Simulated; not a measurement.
A stack in vacuum: Mg-slab (√3×√3) on MoS2 (√3×√3), started at parallel, shifted by (2/3,1/3) (MoS2 trigonal-prismatic (1H); layers strained to one cell); the local minimum reached from a spacing of 2.9 Å, and another start can end elsewhere.

The numbers are results of PBE+D3(BJ) (plane waves to 420 eV, PAW), not measurements. Spin–orbit coupling is left out; the runs are not spin-polarised. Its k-point mesh 9×9×1, Fermi–Dirac width 0.05 eV. A dipole correction is on.

Q: Predict its spacing, binding and band alignment.

A: 
```
Quantity                                                                                                                                                                   Value
----------------------------------------------------------------------------------  --------------------------------------------------------------------------------------------
gap between facing atomic planes                                                                                                                                          2.09 Å
step of the vacuum level across the stack (top less bottom)                                                                                                             -1.04 eV
in-plane strain of Mg-slab against the same thin slab relaxed alone                                                                                                       +2.1 %
interaction energy of the frozen layers                                                                                                                             -64.0 meV/Å²
interaction energy without the D3 term at this geometry                                                                                                             -17.1 meV/Å²
work functions of the lower and upper faces                                                                                                                     4.68 and 3.64 eV
estimate of the barrier from a rigid shift of the sheet's edges                     withheld, since binding this strong or this close can mix the sheet's bands with the metal's
work function of the free Mg-slab face                                                                                                                                   3.81 eV
electron barrier by the Schottky–Mott rule, from the layers frozen as in the stack                                                                                      -0.29 eV
```
